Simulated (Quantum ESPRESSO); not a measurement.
Output of a Quantum ESPRESSO run (abridged):

```
     Message from routine setup:
     using ibrav=0 with symmetry is DISCOURAGED, use correct ibrav instead
     G-vector sticks info
     --------------------
     sticks:   dense  smooth     PW     G-vecs:    dense   smooth      PW
     Sum        2317    1857    579                46649    33465    5873

     bravais-lattice index     =            0
     lattice parameter (alat)  =      19.0789  a.u.
     unit-cell volume          =     974.3809 (a.u.)^3
     number of atoms/cell      =            5
     number of atomic types    =            2
     number of electrons       =        48.00
     number of Kohn-Sham states=           29
     kinetic-energy cutoff     =      40.0000  Ry
     charge density cutoff     =     200.0000  Ry
     scf convergence threshold =      1.0E-10
     mixing beta               =       0.7000
     number of iterations used =            8  plain     mixing
     Exchange-correlation= SLA  PW   PBE  PBE
                           (   1   4   3   4   0   0   0)

     crystal axes: (cart. coord. in units of alat)
               a(1) = (   0.204148   0.117865   0.971819 )
               a(2) = (  -0.204148   0.117865   0.971819 )
               a(3) = (   0.000000  -0.235730   0.971819 )

     reciprocal axes: (cart. coord. in units 2 pi/alat)
               b(1) = (  2.449205  1.414049  0.343000 )
               b(2) = ( -2.449205  1.414049  0.343000 )
               b(3) = (  0.000000 -2.828099  0.343000 )

     ./bi_pbe_v1.uspp.F.UPF
     Pseudo is Ultrasoft + core correction, Zval = 15.0
     Using radial grid of  899 points,  6 beta functions with:
     Q(r) pseudized with  6 coefficients,  rinner =    1.000   1.000   1.000
                                                       1.000   1.000

     ./se_pbe_v1.uspp.F.UPF
     Pseudo is Ultrasoft + core correction, Zval =  6.0
     Using radial grid of  877 points,  6 beta functions with:
     Q(r) pseudized with  8 coefficients,  rinner =    1.300   1.300   1.300
                                                       1.300   1.300

     atomic species   valence    mass     pseudopotential
     Bi               15.00   208.98040     Bi( 1.00)
     Se                6.00    78.97100     Se( 1.00)

     12 Sym. Ops., with inversion, found

   Cartesian axes

     site n.     atom                  positions (alat units)
         1        Bi     tau(   1) = (   0.0000000   0.0000000   1.1616343  )
         2        Bi     tau(   2) = (   0.0000000   0.0000000   1.7538217  )
         3        Se     tau(   3) = (   0.0000000   0.0000000   0.0000000  )
         4        Se     tau(   4) = (   0.0000000   0.0000000   0.6289134  )
         5        Se     tau(   5) = (   0.0000000   0.0000000   2.2865426  )

     number of k points=    32  Gaussian smearing, width (Ry)=  0.0015
                       cart. coord. in units 2pi/alat
        k(    1) = (   0.0000000   0.0000000   0.0000000), wk =   0.0092593
        k(    2) = (   0.0000000  -0.4713498   0.0571666), wk =   0.0555556
        k(    3) = (   0.0000000  -0.9426996   0.1143332), wk =   0.0555556
   [... 29 lines left out ...]

     Dense  grid:    46649 G-vectors     FFT dimensions: (  90,  90,  90)

     Smooth grid:    33465 G-vectors     FFT dimensions: (  80,  80,  80)

     Initial potential from superposition of free atoms

     starting charge      45.9997, renormalised to      48.0000

     negative rho (up, down):  8.477E-02 0.000E+00

     Self-consistent Calculation

     iteration #  1     ecut=    40.00 Ry     beta= 0.70
     Davidson diagonalization with overlap
     ethr =  1.00E-02,  avg # of iterations =  2.3

     negative rho (up, down):  7.706E-02 0.000E+00

     total energy              =    -501.09757977 Ry
     estimated scf accuracy    <       0.91395632 Ry

     iteration #  2     ecut=    40.00 Ry     beta= 0.70
     Davidson diagonalization with overlap
     ethr =  1.90E-03,  avg # of iterations =  3.1

     negative rho (up, down):  7.984E-02 0.000E+00

     total energy              =    -501.17880656 Ry
     estimated scf accuracy    <       1.01266771 Ry

     iteration #  3     ecut=    40.00 Ry     beta= 0.70
     Davidson diagonalization with overlap
     ethr =  1.90E-03,  avg # of iterations =  2.9

     negative rho (up, down):  8.111E-02 0.000E+00

     total energy              =    -501.30178067 Ry
     estimated scf accuracy    <       1.59876519 Ry

   [... 7 blocks of this kind left out ...]

     iteration # 11     ecut=    40.00 Ry     beta= 0.70
     Davidson diagonalization with overlap
     ethr =  3.61E-11,  avg # of iterations =  5.9

     negative rho (up, down):  8.153E-02 0.000E+00

     total energy              =    -501.49031956 Ry
     estimated scf accuracy    <          6.8E-10 Ry

     iteration # 12     ecut=    40.00 Ry     beta= 0.70
     Davidson diagonalization with overlap
     ethr =  1.42E-12,  avg # of iterations =  6.5

     negative rho (up, down):  8.153E-02 0.000E+00

     End of self-consistent calculation

          k = 0.0000 0.0000 0.0000 (  4171 PWs)   bands (ev):

   -15.4702 -15.4702 -15.4683 -15.4683 -15.4613 -15.4583 -15.4486 -15.4486
   -15.4455 -15.4455  -6.8262  -6.1637  -5.1583  -1.9162  -0.9757   5.5345
     5.5974   5.7599   5.7599   5.8876   5.8876   6.4205   6.4205   7.4955
     7.9140   9.1495   9.1495   9.8016  10.3824

          k = 0.0000-0.4713 0.0572 (  4141 PWs)   bands (ev):

   -15.4742 -15.4716 -15.4635 -15.4616 -15.4572 -15.4545 -15.4519 -15.4493
   -15.4488 -15.4454  -6.5711  -5.9389  -5.0199  -2.0578  -1.3062   4.2480
     4.5337   4.9935   5.1346   5.6909   6.3591   6.3823   6.5753   6.9558
     8.9565   9.4909   9.7258   9.9131  10.5552

   [... 30 blocks of this kind left out ...]

     the Fermi energy is     7.7190 ev

!    total energy              =    -501.49031956 Ry
     estimated scf accuracy    <          4.6E-11 Ry
     smearing contrib. (-TS)   =      -0.00000000 Ry
     internal energy E=F+TS    =    -501.49031956 Ry

     The total energy is F=E-TS. E is the sum of the following terms:
     one-electron contribution =    -146.15793233 Ry
     hartree contribution      =      99.04908655 Ry
     xc contribution           =    -218.37527402 Ry
     ewald contribution        =    -236.00619976 Ry

     convergence has been achieved in  12 iterations

     negative rho (up, down):  8.153E-02 0.000E+00

     Forces acting on atoms (cartesian axes, Ry/au):

     atom    1 type  1   force =     0.00000000   -0.00000000   -0.00560408
     atom    2 type  1   force =     0.00000000   -0.00000000    0.00560408
     atom    3 type  2   force =     0.00000000    0.00000000    0.00000000
     atom    4 type  2   force =     0.00000000   -0.00000000   -0.01387501
     atom    5 type  2   force =     0.00000000    0.00000000    0.01387501

     Total force =     0.021162     Total SCF correction =     0.000038

     negative rho (up, down):  8.153E-02 0.000E+00
          total   stress  (Ry/bohr**3)                   (kbar)     P=       27.16
   0.00018672   0.00000000  -0.00000000           27.47        0.00       -0.00
   0.00000000   0.00018672  -0.00000000            0.00       27.47       -0.00
  -0.00000000  -0.00000000   0.00018054           -0.00       -0.00       26.56

   JOB DONE.
```

**Question.** Write an input that gives this output.

**Answer.** Other spellings and defaults could give the same log, and not every line can be read from it. The input that was run (DFT, PBE, plane waves, GBRV 1.5 ultrasoft (PBE) pseudopotentials):

```fortran
&CONTROL
  calculation = 'scf'
  prefix = 'run'
  outdir = './work'
  pseudo_dir = './'
  tprnfor = .true.
  tstress = .true.
/
&SYSTEM
  ibrav = 0
  celldm(1) = 19.0789484117
  nat = 5
  ntyp = 2
  ecutwfc = 40
  ecutrho = 200
  occupations = 'smearing'
  smearing = 'gauss'
  degauss = 0.00147
/
&ELECTRONS
  conv_thr = 1.0d-10
/
ATOMIC_SPECIES
Bi   208.9804  bi_pbe_v1.uspp.F.UPF
Se    78.9710  se_pbe_v1.uspp.F.UPF
ATOMIC_POSITIONS {crystal}
Bi    0.3984400000    0.3984400000    0.3984400000
Bi    0.6015600000    0.6015600000    0.6015600000
Se    0.0000000000    0.0000000000    0.0000000000
Se    0.2157170000    0.2157170000    0.2157170000
Se    0.7842830000    0.7842830000    0.7842830000
K_POINTS {automatic}
6 6 6  0 0 0
CELL_PARAMETERS {alat}
   0.2041478464     0.1178648141     0.9718186777
  -0.2041478464     0.1178648141     0.9718186777
   0.0000000000    -0.2357296281     0.9718186777
```

The starting cell comes from a database of computed structures (which also holds hypothetical and non-ambient phases and stackings), without a prior relaxation at this level. Its lattice was rescaled by a random factor within 2.5 % of one.
